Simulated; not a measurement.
A geometry from early in the relaxation of S on the 1x1 (110) surface of zinc-blende InP (cut with top plane In + P), one in a 2x1 cell, started at the site 'hollow In-In-P-P'.

Host crystal: zinc-blende InP, with a band gap (PBE, scalar-relativistic without spin-orbit coupling).

```
CELL_PARAMETERS angstrom
      8.42871     0.00000     0.00000
      0.00000     5.96000     0.00000
      0.00000     0.00000    27.50000
ATOMIC_POSITIONS crystal
  In 0.25000 0.55028 0.36260
  In 0.75000 0.55028 0.36260
  P  0.00000 0.76054 0.33871
  P  0.50000 0.76054 0.33871
  In 0.00000 0.97719 0.42064
  In 0.50000 0.97719 0.42064
  P  0.25000 0.22816 0.42353
  P  0.75000 0.22816 0.42353
  In 0.25000 0.48181 0.50000
  In 0.75000 0.48181 0.50000
  P  0.00000 0.73588 0.50000
  P  0.50000 0.73588 0.50000
  In 0.00000 0.97718 0.57935
  In 0.50000 0.97718 0.57935
  P  0.25000 0.22815 0.57647
  P  0.75000 0.22815 0.57647
  In 0.25000 0.55027 0.63740
  In 0.75000 0.55027 0.63740
  P  0.00000 0.76053 0.66129
  P  0.50000 0.76053 0.66129
  S  0.50000 0.23454 0.68965
```

Model: 21-atom slab, 8.9 Å thick at the start under the adsorbate (thin: gaps and levels are the slab's own), 3x4x1 mesh, Fermi-Dirac 0.01 eV, dipole correction, one frame; held to the start's symmetry, so lower structures may exist; spin-polarised, no spin-orbit, no U, no dispersion correction.

Task: Which of the free atoms feel forces over three tenths of the largest in PBE, and what are they? Held atoms (counted from 1): 1, 2, 3, 4, 5, 6, 7, 8.

Result: 

| atom | Fx (eV/Å) | Fy | Fz |
|---|---|---|---|
| P20 | 0.00 | 1.12 | 0.64 |
| In17 | -0.13 | -0.81 | 0.47 |
| In18 | 0.13 | -0.81 | 0.47 |
| S21 | 0.00 | -0.19 | -0.71 |
| P15 | -0.01 | 0.19 | -0.38 |
| P16 | 0.01 | 0.19 | -0.38 |
| In14 | 0.00 | 0.37 | -0.17 |
